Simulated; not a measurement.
zinc blende CdTe, (111) cell, strained to InSb (held in plane at the lattice of InSb): strain +0.24 and +0.24 % in plane, -0.27 % along the normal after relaxing.

```yaml
crystal:
  lattice:
    - [4.69247, 0.00000, 0.00000]
    - [-2.34624, 4.06380, 0.00000]
    - [0.00000, 0.00000, 11.43483]
  atoms:
    - { symbol: Cd, position: [0.00000, 0.00000, 0.99964] }
    - { symbol: Te, position: [0.00000, 0.00000, 0.25036] }
    - { symbol: Cd, position: [0.33333, 0.66667, 0.33298] }
    - { symbol: Te, position: [0.33333, 0.66667, 0.58369] }
    - { symbol: Cd, position: [0.66667, 0.33333, 0.66631] }
    - { symbol: Te, position: [0.66667, 0.33333, 0.91702] }
```

Levels used, each named beside its values: PBE (plane waves to 420 eV, PAW); r2SCAN (plane waves to 500 eV, PAW); PBE with spin-orbit coupling (plane waves to 420 eV, PAW); HSE06 (plane waves to 420 eV, PAW); HSE06 with spin-orbit coupling (plane waves to 420 eV, PAW). Geometries and values that name no level are of the first. Values not marked SOC have no spin–orbit coupling. Its k-point mesh 9×9×3, Fermi–Dirac width 0.01 eV. HSE06 ran on meshes of its own (6×6×2); its edges and gaps are taken over the mesh and over extra points off it, mostly where PBE has its edges.

All levels ran on one geometry.

```tsv
level	mesh	gap (eV)	valence edge over the mean potential (eV)	conduction edge (eV)
PBE	9×9×3	0.56	-0.18	0.38
r2SCAN	9×9×3	1.05	-0.44	0.62
HSE06	6×6×2	1.39	-0.66	0.73
PBE+SOC	9×9×3	0.30	0.08	0.38
HSE06+SOC	6×6×2	1.10	-0.37	0.73
```
